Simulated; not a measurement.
**Amorphous Si, 512 atoms, melt quenched at 1 K/ps, density 0.99 of the crystal's**

Prepared with LAMMPS with Stillinger-Weber potential (Si.sw): melt at 3000 K, cooled from 1800 to 500 K at 1 K/ps at fixed volume, minimised. Geometry as solved with PBE, support functions at accuracy medium on the grid of 420 eV (unnamed code).

The relaxation was stopped after a set number of steps, with force components up to 0.435 eV/Å left.

```xyz
512
Lattice="21.95 0.00 0.00 0.00 21.95 0.00 0.00 0.00 21.95" Properties=species:S:1:pos:R:3 pbc="T T T"
Si    10.59     7.50    11.95
Si     6.72     7.11    13.90
Si    17.52     9.74    20.56
Si    12.11    16.04    10.43
Si    10.35     3.38     6.04
Si    16.44    17.26    20.79
Si    20.48     2.94     9.27
Si    21.24    13.40     1.43
Si     6.85    11.16     6.61
Si    10.36     3.63     0.95
Si    17.90    12.29    12.19
Si    12.70     5.39     3.23
Si     0.41    13.60    19.67
Si    21.59     1.91    12.67
Si    17.40    13.25     5.17
Si    18.75    18.16     7.60
Si    15.69    15.11    17.53
Si     5.90    13.76     4.17
Si     5.85     2.88     0.27
Si    10.16     8.69     5.75
Si    15.29    12.18     8.24
Si    19.45     6.24     5.10
Si     2.30    14.86    13.02
Si     2.00     8.36    10.04
Si    19.27    11.48    14.01
Si    18.17    18.67     2.55
Si    19.53    14.22     5.05
Si     5.46     8.30     0.86
Si    21.01     6.57     8.20
Si    19.84    21.26    15.60
Si    20.08    17.23    16.13
Si    13.47    15.42    18.12
Si     7.70    21.87    20.90
Si     8.01    21.92    15.40
Si    10.46    16.49     8.75
Si     2.41     1.27    15.23
Si     7.71    12.65    18.78
Si     7.56    17.28    12.36
Si     6.12    14.50    15.31
Si     7.67     7.87    -0.07
Si     4.32     5.23     2.35
Si    20.18    16.89    21.34
Si    17.60     5.18    15.81
Si     4.24     9.40    21.10
Si     6.03     1.20    15.73
Si    13.15     9.13     9.17
Si    20.73     1.36    16.33
Si    14.59    19.55     1.26
Si    14.43    13.19    14.29
Si     9.11     1.35    11.84
Si    16.25     0.47     3.27
Si     8.84     3.55     7.98
Si     8.87    19.59    12.12
Si     1.37    17.28     4.57
Si    18.62     3.87    14.04
Si    14.72    13.35    10.43
Si     3.53    19.58     9.24
Si    20.54     9.62    10.78
Si    17.26    13.08     7.47
Si     9.37    12.52    21.74
Si     0.92    20.40    13.38
Si     7.18     7.04    17.65
Si     8.30     6.67    15.63
Si    16.08     5.00     1.05
Si     8.20     3.16    10.39
Si    21.31     5.77    11.81
Si     9.27    11.62    11.16
Si    18.74     8.15    19.17
Si    16.01    14.99     8.93
Si    20.98    17.72     4.79
Si     7.91    20.33    17.20
Si    16.40     8.39    11.75
Si     2.32     8.19     2.28
Si     0.32    11.34    10.84
Si     3.43     0.48     5.37
Si     3.93    11.59     9.18
Si    10.51    11.81     5.52
Si    19.02    16.42     4.56
Si     6.01    16.09    18.95
Si    17.25     8.43     2.51
Si    20.43     2.16    20.02
Si     0.43    10.02    17.32
Si    11.67    15.59     6.90
Si    14.74     3.78    19.82
Si     7.81     5.43    21.08
Si    15.52     7.30     1.39
Si    19.49    12.32    18.13
Si     6.22     3.39    14.73
Si    15.50    14.52     4.80
Si    14.86    18.07     3.13
Si    17.07     1.64    11.10
Si    10.16     8.18    15.81
Si    12.91    18.04    15.79
Si     6.01    17.45     0.22
Si    16.54     2.25    20.19
Si    18.32     9.83     0.88
Si    17.92    17.08    18.89
Si     2.95    16.92     6.37
Si     5.67     8.95    17.53
Si    15.32     0.55    21.30
Si     9.89     0.58     9.72
Si    20.90     8.87     3.42
Si    10.02     1.12    15.84
Si    14.43     3.73    11.47
Si    18.99     5.60    12.36
Si     0.79    10.88     7.13
Si     4.79    18.44     7.41
Si     9.69    17.72     1.37
Si    12.13    11.39    18.72
Si     7.22     5.59    11.84
Si    18.07    11.51     3.83
Si    13.37     1.54     0.22
Si    19.24    13.28    10.34
Si     0.76     6.20    13.61
Si     4.77    17.92    16.08
Si     6.21     0.62     3.07
Si     1.15    15.90    18.68
Si     5.26    21.10     4.65
Si    14.24     6.97     9.10
Si    19.55    14.99    16.35
Si     2.40    14.75     7.43
Si     6.27    19.10     1.91
Si     8.45    14.63    15.88
Si    10.24    20.18    10.20
Si     6.31    10.13     4.54
Si    15.96    13.68    12.44
Si     0.12     2.13     7.72
Si    12.50    20.46     1.87
Si    12.19    14.38     1.45
Si     6.06    10.47    15.67
Si    19.11     1.16    10.00
Si    -0.06    16.95     8.80
Si     8.76     6.95    19.43
Si    11.69    14.76    21.14
Si     6.89     2.78     3.95
Si    19.23     7.26     3.06
Si    16.35    11.63    19.31
Si    13.67     6.40     6.88
Si    13.49     1.66    10.80
Si    15.87    19.02     5.16
Si    15.58    20.78    15.82
Si    21.02     3.77     2.07
Si    20.45    10.37     6.76
Si    16.03    13.47    15.94
Si    12.50    20.56     6.04
Si     8.79    10.76    13.35
Si     6.42    20.24     6.53
Si    16.55     7.25     9.64
Si    18.15     5.08    21.73
Si     9.09    10.52     7.04
Si     0.38     3.64    19.90
Si    15.02     8.06    15.11
Si     6.14    13.95    11.37
Si    20.98    -0.21    20.44
Si     8.65     5.23     1.45
Si     4.21    12.38    19.05
Si    15.32     7.19     5.37
Si    13.86     3.26    13.80
Si    13.73    14.33    20.13
Si    13.48    17.71    18.99
Si    21.17     4.47     4.48
Si    19.03    20.36    20.31
Si     4.53     3.40     7.80
Si    13.64     9.99     6.97
Si     8.43    18.91     6.70
Si     7.86    10.88    20.48
Si     3.21    12.48    16.90
Si    12.61    14.65    14.55
Si     9.15     2.07     4.52
Si     3.10    21.95     0.62
Si     9.65    15.47     4.26
Si     4.77    15.60     1.06
Si     8.17     1.17     8.06
Si     9.27     8.21     3.57
Si    18.19    17.40     0.43
Si     7.88    16.98     5.33
Si     2.76     4.79     0.57
Si    21.62    17.77    17.92
Si     2.51    18.19    10.86
Si     8.49     0.09     5.68
Si     7.02    10.17     0.80
Si     4.08     3.63    20.86
Si    20.96     2.34     5.64
Si    17.66     0.24     6.68
Si     6.92     6.01     5.63
Si     9.59     7.55     1.29
Si    21.32     7.37     0.19
Si     2.53    21.80     9.21
Si     2.03    15.29     3.46
Si     8.97     9.94     9.44
Si     7.14    21.29     1.26
Si     1.19    11.62    13.05
Si    19.95     9.32    13.05
Si    18.75    21.75    13.59
Si    19.35     4.84     8.47
Si     8.24    16.52    21.80
Si    18.08    19.59     9.48
Si    19.17    21.42     8.38
Si    11.87    19.92    14.90
Si    19.72     7.98     6.82
Si     2.07    10.49     1.93
Si     5.94    15.56    13.17
Si    13.57     0.71     6.23
Si     4.50     6.68    14.91
Si     9.03    17.00    15.32
Si    16.29    11.36    16.97
Si    19.23    12.10     8.16
Si     1.74     6.99     0.31
Si    21.61     0.44     4.37
Si     2.12     3.42    10.44
Si     0.51    20.17     6.90
Si    21.82    19.79    15.37
Si    17.73     4.08     6.84
Si    10.13    20.52     6.25
Si     4.53     5.51     9.28
Si     0.94     0.68    16.99
Si     2.15     9.68     5.56
Si    16.42     4.30     3.34
Si    15.38     8.78    21.43
Si    19.08     4.84    17.64
Si    13.19    11.31    15.07
Si     1.71    20.11     1.25
Si    18.60    10.13     9.41
Si    20.80     2.96    14.60
Si     0.64     9.40    19.56
Si    14.13     1.37     4.00
Si    20.55    18.76     2.75
Si     3.40     4.44     4.37
Si     9.76    10.02    17.32
Si    19.83    20.79     4.04
Si    12.46     5.15    14.16
Si    20.24     0.19    11.78
Si    19.88    18.28    19.49
Si     4.46     1.49     1.83
Si     2.64    11.43     3.98
Si    10.96     6.09    18.99
Si    21.28    12.78    13.96
Si    18.29    15.37     9.82
Si    12.28     2.50     7.10
Si     4.94    11.74     3.50
Si     1.61    18.32     7.81
Si    21.13    16.65    12.45
Si     7.91    11.43    16.75
Si     4.65     4.61    16.01
Si    13.07     9.15    18.23
Si    14.73    10.91    10.11
Si    12.01     9.99     5.20
Si    12.15    10.25     1.03
Si     2.00     3.61     8.06
Si    19.88     5.83     1.27
Si    18.21    20.24     0.68
Si     1.20    20.18    17.36
Si     5.87    21.57    11.97
Si     7.15    18.14    10.16
Si    15.92     9.25     6.38
Si     4.24    17.24    13.85
Si    18.86    14.75    18.66
Si    17.87    20.35    16.61
Si     6.02     4.99    17.93
Si     9.40    11.99     3.39
Si    19.52    11.39    20.34
Si    10.77     8.37     9.74
Si    14.00    18.98     6.92
Si     1.64     0.74    13.06
Si    10.12    18.58    13.81
Si    10.98     3.74    18.68
Si     0.37     5.84    18.94
Si     5.22     1.71    11.24
Si    14.67    14.44     1.34
Si    12.74     6.73    12.45
Si    12.20     6.77    20.95
Si     2.65    14.93    17.03
Si     7.29     3.03    18.54
Si    21.79    17.45    14.60
Si    17.89     5.95    19.47
Si     7.96     5.79     7.86
Si    10.79     5.30     4.73
Si    22.16    21.84     8.49
Si    17.32    21.09    18.77
Si    19.30    13.11     0.06
Si    10.01    20.10    18.35
Si    11.46    12.14    11.87
Si     5.58    10.37    19.47
Si    14.45     2.89    16.14
Si    11.65     2.23     9.39
Si    17.41     1.77    13.64
Si     3.96     8.59     6.74
Si    10.54    19.87     0.66
Si    18.89    18.94    11.66
Si     4.74    12.00    11.39
Si     8.35    16.29    19.37
Si     3.77     4.83    11.45
Si    14.10    18.79     9.35
Si    11.35    14.02     5.14
Si    20.49    13.99     7.16
Si    13.14     5.46    10.55
Si     2.86    19.02    13.00
Si    17.75    12.03     1.54
Si     3.00     2.20     3.71
Si     5.48     7.92     5.01
Si    11.48    21.40    16.86
Si     2.46     8.17    20.34
Si    16.77    13.98    19.45
Si     2.48    10.11    16.19
Si     5.40     9.74    11.77
Si    12.92     1.12    13.08
Si     9.94    21.03    20.61
Si    14.06     7.37     3.30
Si    13.45    16.87     6.15
Si     9.25    14.48     8.59
Si     0.77     1.92     2.94
Si     4.20    21.69    15.47
Si    16.89    10.52    10.98
Si     2.98     7.04     8.30
Si    13.64    13.06     4.80
Si    10.96    12.24     1.58
Si     6.10    -0.18     8.30
Si     6.51    21.26    18.90
Si    15.41     4.98    16.69
Si     6.06    16.75     8.59
Si    14.14     7.62    19.80
Si    21.60    13.55    10.39
Si     6.48     4.24     2.06
Si    13.21     2.70    18.26
Si    20.31    19.46     6.27
Si     5.37    11.83     1.19
Si    18.01    16.16     2.39
Si    14.26     8.51    12.87
Si    15.37    12.19     1.50
Si    17.65     8.53     7.95
Si    19.81    16.09     8.17
Si     1.22    15.10     9.43
Si     7.18    18.39    16.05
Si     0.86    15.33     1.38
Si    11.17    16.23     2.61
Si    12.41    13.70    10.40
Si     4.45    15.48     3.42
Si    14.53    11.21     3.48
Si    13.98     4.08     6.62
Si    17.02    15.75    13.17
Si    21.09    19.95    11.78
Si     5.10    17.27     4.93
Si     1.79    10.56     9.23
Si    19.25     2.13     1.67
Si    18.80     8.73    16.81
Si    16.22     1.29    15.92
Si    18.58     2.79    21.42
Si    11.79    19.62     3.96
Si     4.54    19.15     3.57
Si     6.22    18.71    13.90
Si    21.00    12.98     3.69
Si     5.80    20.19    10.06
Si    15.56     0.91     7.64
Si     6.26     2.37     9.22
Si    11.61    17.48    12.28
Si    14.67    18.85    17.20
Si     1.53    21.04     4.99
Si     6.16    13.49     6.51
Si    12.73    17.46     3.93
Si     5.45     4.06     5.61
Si    12.30    19.11    20.58
Si    13.21    20.58    12.97
Si     2.74    15.16    -0.09
Si     9.14    18.47     8.93
Si     2.47     3.51    16.16
Si     3.62    19.89    17.01
Si    15.81     3.26     7.92
Si     8.15    18.27     3.17
Si     6.66     8.96     9.79
Si    17.34     1.40    18.10
Si    21.03     7.67    19.86
Si     4.62    20.45    13.54
Si    16.36     3.67    10.21
Si     2.55    16.95    20.35
Si    11.35     6.76     6.47
Si    21.86    11.31    20.62
Si     8.13    14.00     3.17
Si     0.16    18.09    10.80
Si    13.61     6.30    15.89
Si    15.39    19.52    12.56
Si    16.17    21.30     1.16
Si    20.23    10.87     4.45
Si    11.00     4.55     9.93
Si    21.19     5.86    16.94
Si    21.67    13.99    15.90
Si    -0.16    12.41    17.65
Si     0.78     3.54     0.30
Si     2.90     1.28    11.07
Si    21.04     8.22    16.35
Si     4.52     5.54    19.59
Si     6.62     6.53     9.69
Si     0.95    20.51    19.74
Si     3.07     6.48    13.00
Si    22.09    11.28     0.94
Si     8.05    10.11     2.96
Si    19.42     2.46    17.94
Si    17.71     2.33     3.44
Si     9.29    14.37    18.26
Si    12.34    19.42    10.98
Si    11.48    16.98    20.32
Si     0.44     4.59    15.31
Si    12.96     9.48     3.12
Si    12.57     0.82     2.32
Si     2.58    13.05    20.70
Si     1.85     9.62    13.92
Si    21.84     8.33    14.15
Si     1.41    15.62    15.14
Si    14.74    18.95    20.83
Si     0.76    13.26     6.66
Si    16.43     9.96     4.20
Si    11.92     7.36    17.20
Si    18.03    18.30    15.49
Si    10.24     6.33     8.46
Si    14.50     9.92    16.45
Si     9.40    20.17     3.94
Si    10.69     1.85    13.60
Si    17.56    19.68    13.48
Si     8.64     5.97     3.90
Si     4.89    15.75    16.92
Si     4.32    13.61     8.03
Si    11.70    14.58    16.79
Si    11.59     0.84    20.62
Si     6.02    13.83     0.18
Si    10.34     1.69     2.43
Si    21.78    17.53     0.94
Si    10.05    17.73    18.63
Si    20.67     9.45     1.16
Si     9.63     5.27    11.81
Si     3.21     8.65    12.12
Si     2.14    19.29     3.45
Si     9.40    12.53    15.05
Si     4.78    12.48    15.16
Si    15.73    15.88     2.89
Si    14.47    16.60    10.22
Si    17.16     5.63     5.16
Si     9.45     9.26    19.71
Si    12.96     0.32    18.66
Si    15.54    15.84     6.71
Si     3.62     8.04    16.78
Si     5.88    13.86    19.74
Si    17.90     5.40    10.24
Si    17.32    20.89     4.73
Si    -0.26    21.45     0.73
Si    10.14     2.75    20.72
Si    13.34    12.36     7.04
Si     8.50     4.32    15.36
Si    16.50    17.31    17.01
Si    12.25     5.09     0.86
Si    14.07    12.01    19.90
Si    21.97    14.46    12.47
Si     5.71     1.38    18.06
Si    15.15    17.14    12.52
Si     7.76     2.32    20.75
Si    13.24    16.78    13.82
Si    11.00    16.87    16.66
Si     6.78     9.47    13.65
Si    18.80    16.58    11.81
Si     1.78     2.52    18.25
Si    20.28    14.66    20.52
Si     1.19     1.31     0.75
Si    15.61    15.11    21.21
Si     9.54    15.58    12.15
Si     3.35    11.29     0.18
Si     9.35    21.48     1.97
Si     1.04     7.96     4.23
Si     1.29    18.69    21.38
Si    10.30     4.18    13.81
Si     2.67     6.65    18.59
Si    13.80     0.35    15.47
Si    17.27    17.32     5.99
Si     1.29     5.64     5.02
Si    14.09     3.84     0.12
Si    19.68    21.73     1.85
Si     7.47    15.36     7.17
Si     3.32    12.70    13.18
Si    11.36    11.96    16.49
Si    12.52    10.28    13.09
Si     4.86    15.11     9.78
Si     4.79    17.76    20.12
Si    17.37     7.49    15.33
Si     8.18    14.33     0.79
Si    21.68     7.56    10.26
Si    15.56     5.80    18.93
Si    10.94     8.69    21.58
Si    14.19    10.81    -0.03
Si    21.83     3.61    11.06
Si     2.89    15.86    10.91
Si    10.61    13.08    19.82
Si    14.26     3.77     4.21
Si    15.00    20.97    19.52
Si    18.20     7.71    13.14
Si     5.62     6.21    21.61
Si     4.58    19.98    19.20
Si    15.82    20.07    10.26
Si     9.27     2.99    17.17
Si    15.37     0.40     9.97
Si     3.69     1.76    19.34
Si    18.52    11.03    16.33
Si     8.46    13.85    10.77
Si    10.50     9.14    13.64
Si     1.24    13.29     4.40
Si    18.59     2.20     5.68
Si    10.71    13.85    13.39
Si     5.36    10.03     8.08
Si    17.94    14.26    14.81
Si     7.94    21.56    13.01
Si     1.19     5.75     7.38
Si     4.49     7.51     2.86
Si    11.62    13.61     8.18
Si     3.11    21.55    20.24
Si     5.72     3.73    12.39
Si     4.00     0.96     7.65
```
